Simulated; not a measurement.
This concerns the formation energy of SiNF (P1) from the elements. Reaction: Si (diamond) + 1/2 F2 (gas) + 1/2 N2 (gas) → SiNF (P1). The sign is products less reactants. The value is per atom of the solid.

SiNF (P1), 9 atoms in the cell; this is a structure built by hand that this text hasn't matched to a measured one, k-point mesh 8×8×6 on the run's own vectors.
```yaml
crystal:
  lattice:
    - [4.82907, 0.23298, -0.20547]
    - [2.60434, 4.71611, -0.22678]
    - [-0.18644, -0.09098, 6.59994]
  atoms:
    - { symbol: Si, position: [0.91043, 0.40955, 0.37178] }
    - { symbol: Si, position: [0.29175, 0.59800, 0.63076] }
    - { symbol: Si, position: [0.61621, 0.05177, 0.44242] }
    - { symbol: N, position: [0.26862, 0.09755, 0.36763] }
    - { symbol: F, position: [0.28350, 0.41071, 0.80603] }
    - { symbol: N, position: [0.64152, 0.35546, 0.50217] }
    - { symbol: F, position: [0.74732, 0.50883, 0.14900] }
    - { symbol: F, position: [0.30526, 0.85774, 0.74761] }
    - { symbol: N, position: [0.93540, 0.71038, 0.48261] }
```

Si (diamond, Fd-3m), 2 atoms in the cell, k-point mesh 10×10×10 on the run's own vectors. Conventional cell: a = b = c = 5.4697 Å, α = β = γ = 90.00°.

An isolated F2 molecule (singlet) in a box of 11 × 11 × 13 Å.

An isolated N2 molecule (singlet) in a box of 11 × 11 × 13 Å.

Plane-wave PAW calculations with the program, its PAW set soft_1, cutoff 420 eV. The structures are at rest with PBE; other levels are single points on them. HSE06 runs on coarser k-point meshes, mended by the PBE difference between the two meshes. Neutral cells; Fermi-Dirac smearing of at most 0.05 eV in the solids, energies taken to zero width. The lattices are those relaxed with PBE, so at other levels the solids can be strained, which adds to the spread. A dispersion term (D3(BJ), or D4 for r2SCAN) was computed beside these levels and is taken off wherever the name lacks it. Space groups of crystals are read within 0.01 Å. Static lattices, no vibrational contributions. No structure search was made; lower ones may exist.

Problem. Give the value at the level PBE.

Solution. -1.70 eV/atom, for Si (diamond) + 1/2 F2 (gas) + 1/2 N2 (gas) → SiNF (P1).

Problem. How does the value move with the functional?

Solution. 
```
Level  value (eV/atom)  less PBE
-----  ---------------  --------
HSE06            -1.81     -0.11
```

The levels shown span 0.11 eV/atom, from HSE06 (-1.81) to PBE (-1.70).
